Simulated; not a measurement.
Lattice thermal conductivity (direction average) of zinc blende GaAs from the phonon Boltzmann equation with three-phonon and isotope scattering, r2SCAN density-functional theory (plane waves, PAW); third-order constants from a 54-atom supercell out to 5.2 Å, harmonic mesh 6×6×6, k mesh 6×6×6, scattering mesh 15×15×15. Dynamical quadrupoles are not included, which affects long acoustic waves in this non-centrosymmetric crystal.

| T (K) | κ (W/m/K) |
|---|---|
| 200 | ? |
| 250 | 58.2 |
| 300 | 48.0 |
| 400 | 35.7 |
| 500 | 28.5 |
| 600 | 23.7 |
| 800 | 17.8 |
| 1000 | 14.3 |

Fit a power law y = A x^b to κ (y) against T (x) over the rows shown, predict the withheld row, and say how far to trust it.

With u = ln x and v = ln y, the means are 6.203 and 3.366, Σ(u−ū)(v−v̄) = -1.543 and Σ(u−ū)² = 1.525, so the slope is -1.01 and the intercept 9.643. The largest residual of the fit is 0.46. At x = 200 it predicts 72.4; the computed value is 74.5, so the extrapolation misses by -2.1 (-2.8 %). The form of the fit is imposed, not derived, and one withheld row is a single test of it.

Four-phonon, boundary and defect scattering are left out; adding them would lower the computed value.

Whether this phase is the stable one at each condition was not tested.

The program is a code for electronic structure.
